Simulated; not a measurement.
Start from GaAgS2 in the chalcopyrite structure (space group I-42d, No. 122; a = 5.6513 Å, c = 10.4988 Å).

Level of theory: plane-wave PAW DFT at the PBEsol level (unnamed code 420 eV), spin-orbit coupling left out.

Before the change:

| Item | Result |
|---|---|
| Pressure | 0.00 GPa |
| Gap character | direct at Γ |
| Band gap | 0.93 eV |

Modification: an isotropic linear strain of +0.46 %; the atoms relax in the strained cell.

Q: Predict the new pressure.

A: The pressure (mean of the normal stresses, compression positive) goes from zero to -0.97 GPa.

Q: Estimate the effect on the energy relative to the base.

A: The energy increases by 0.9 meV/atom.

Q: What happens to the gap character?

A: The gap character is still direct at Γ.

Q: Estimate the effect on the band gap.

A: The band gap falls by 0.04 eV to 0.89 eV.

No phonon test of stability was made.
